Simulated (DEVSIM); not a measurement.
**GaP p-i-n diode**

System: GaP p-i-n diode, at 300 K.

```
layer (left to right)  material  thickness (μm)  Nd (cm⁻³)  Na (cm⁻³)  τn (s)  τp (s)
---------------------  --------  --------------  ---------  ---------  ------  ------
1                           GaP           0.500          -     2.9e18  9.2e-7  9.2e-7
2                           GaP            8.40     1.1e11          -  9.2e-7  9.2e-7
3                           GaP            3.10     8.1e18          -  9.2e-7  9.2e-7
```

Left contact: ohmic. Right contact: ohmic. Voltage is applied to the left contact. Recombination: SRH at mid-gap, radiative. Mobility is constant in doping.

This is a model device: material constants are rounded textbook-type values typed into the input, and sizes, dopings and lifetimes were drawn at random. Values at 300 K.

| parameter | GaP |
|---|---|
| gap (eV) | 2.26 |
| affinity (eV) | 3.8 |
| permittivity | 11.1 |
| Nc (cm⁻³) | 1.8e19 |
| Nv (cm⁻³) | 1.9e19 |
| μn (cm²/Vs) | 250 |
| μp (cm²/Vs) | 150 |
| B (cm³/s) | 1e-13 |

DEVSIM, 1D drift-diffusion, Boltzmann statistics, complete ionisation; no tunnelling, impact ionisation, image-force lowering or self-heating.

| Item | Result |
|---|---|
| Potential step across the device at zero bias | 2.191 V |
| Dark forward voltage at 1 A/cm² | 1.859 V |
| Dark forward voltage at 100 A/cm² | 2.011 V |

Dark forward current:

```tsv
V (V)	J (A/cm²)
0.50	1.4e-13
0.75	2.3e-11
0.90	5.1e-10
1.00	4.1e-9
1.10	3.5e-8
1.25	9.3e-7
1.35	9.7e-6
1.45	0.00012
1.55	0.0012
1.70	0.026
1.80	0.22
1.90	3.2
2.05	310
2.15	3400
```

Small-signal capacitance in reverse bias (quasi-static):

| V (V) | C (nF/cm²) |
|---|---|
| -0.2 | 1.23 |
| -0.5 | 1.22 |
| -1 | 1.21 |
| -1.5 | 1.21 |
| -2 | 1.20 |
| -3 | 1.19 |
| -4 | 1.19 |
| -5 | 1.19 |
| -6.5 | 1.18 |
| -8 | 1.18 |
| -10 | 1.18 |
